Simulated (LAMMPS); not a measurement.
Molecular dynamics of Cu (fcc), a cell 114 Å long along the (001) normal (6076 atoms) with 54 % of it melted and the whole then held at 950 K and zero normal pressure.

Level of theory: classical MD, pair style eam/alloy, file Cu_zhou.eam.alloy; code LAMMPS.

```tsv
t (ps)	crystalline share
0.000	0.458
3.000	0.505
6.000	0.564
9.000	0.602
12.00	0.666
15.00	0.709
18.00	0.757
21.00	0.807
24.00	0.850
27.00	0.911
```

From these data, give the interface speed (growth positive), the direction.

The speed of each of the two interfaces is the slope of the share times half the cell length. interface speed (growth positive): 94 ± 3 m/s; direction: the crystal grows.
